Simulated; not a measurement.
Take GaAs in the zinc blende structure (space group F-43m, No. 216; a = 5.659 Å) as the base.

The other end (x = 1) is InAs in the zinc blende structure (space group F-43m, No. 216): 28.20 Å³/atom, gap zero.

All numbers come from plane-wave PAW DFT at the PBEsol level (unnamed code 420 eV), no SOC, earlier PAW set.

Base values:

| Property | Result |
|---|---|
| Volume per atom | 22.66 Å³ |
| Valence-band top at Γ | 0.00, 0.00, 0.00 eV |

One thing is altered: In replaces 25.0 % of the Ga, ordered in a cell of 8 atoms (starting symmetry P-4m2) and fully relaxed.

Tabulated Pauling electronegativity and covalent radius: Ga 1.81, 1.22 Å; In 1.78, 1.42 Å.

Starting cell:

```
InGa3As4
1.0
    0.00000    -2.88626    -2.88626
    0.00000    -2.88626     2.88626
  -11.54505     0.00000     0.00000
As In Ga
4 1 3
Direct
  0.50000   0.00000   0.62500
  0.00000   0.50000   0.37500
  0.50000   0.00000   0.12500
  0.00000   0.50000   0.87500
  0.00000   0.00000   0.00000
  0.50000   0.50000   0.75000
  0.00000   0.00000   0.50000
  0.50000   0.50000   0.25000
```

Task: Estimate the effect on the mixing energy, volume per atom, mean first-shell distances and valence-band top at Γ.

Result: The mixing energy is +0.01 eV/atom (to 0.01 eV only: unlike meshes or grids); the volume per atom increases by 1.325 Å³ to 23.98 Å³; the mean first-shell distances is Ga–As 2.465 Å (end compound 2.451 Å), In–As 2.601 Å (end compound 2.636 Å); the valence-band top at Γ (three highest levels, from the VBM) changes from 0.00, 0.00, 0.00 eV to 0.00, 0.00, -0.12 eV.

Each cell is one ordered arrangement of few atoms, which overstates ordering effects compared with a random alloy. Stability against distortions was not tested. The final runs are not spin-polarised. A zero or small gap of InGa3As4 and InAs can be the functional's error rather than a property of the material.
